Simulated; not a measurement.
Results of PBE+SOC (PAW) for GaSe (P-6m2, No. 187).

Settings: plane-wave cutoff 520 eV, 12×12×2 k mesh (along the axes of the cell as run), Fermi–Dirac smearing 0.01 eV, PAW data made under PBE.

Cell (measured lattice):

```cif
data_Ga4Se4
_chemical_formula_sum 'Se4 Ga4'
_space_group_name_H-M_alt 'P-6m2'
_space_group_IT_number 187
_space_group_name_Hall 'P -6 2'
_cell_length_a 3.74300
_cell_length_b 3.74300
_cell_length_c 15.91900
_cell_angle_alpha 90.000
_cell_angle_beta 90.000
_cell_angle_gamma 120.000
loop_
_atom_site_label
_atom_site_type_symbol
_atom_site_symmetry_multiplicity
_atom_site_Wyckoff_symbol
_atom_site_fract_x
_atom_site_fract_y
_atom_site_fract_z
_atom_site_occupancy
Se1 Se 2 i 0.66667 0.33333 0.15000 1
Ga1 Ga 2 h 0.33333 0.66667 0.42500 1
Ga2 Ga 2 g 0.00000 0.00000 0.07500 1
Se2 Se 2 g 0.00000 0.00000 0.35000 1
```

### Question
Predict the band gap.

### Answer

- band gap = 1.05 eV (direct)

Note: cell and atoms aren't relaxed at this level (largest force component 0.44 eV/Å, pressure 3.1 GPa).
